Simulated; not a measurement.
Here is the system:

```xyz
2
Lattice="-0.0474 2.9799 2.9799 2.9799 -0.0474 2.9799 2.9325 2.9325 0.0000" Properties=species:S:1:pos:R:3 pbc="T T T"
P      4.3988     4.3988     4.4548
In     0.0000     0.0000     0.0150
```

No spin polarisation.

Computed with PBE (PAW; 420 eV plane waves; without spin-orbit coupling), earlier PAW set. Settings: 10×10×10 k-points, 0.05 eV Fermi–Dirac smearing.

Task: Predict the gap character and band gap.

Result: The gap character is direct at Γ and the band gap comes out as 0.33 eV.

The cells carry an imposed strain or load. Whether these cells are dynamically stable was not tested. The cell was made from InP in the zinc blende structure (space group F-43m, No. 216) by this change: tensor shear ε_xy = −1.59 %.
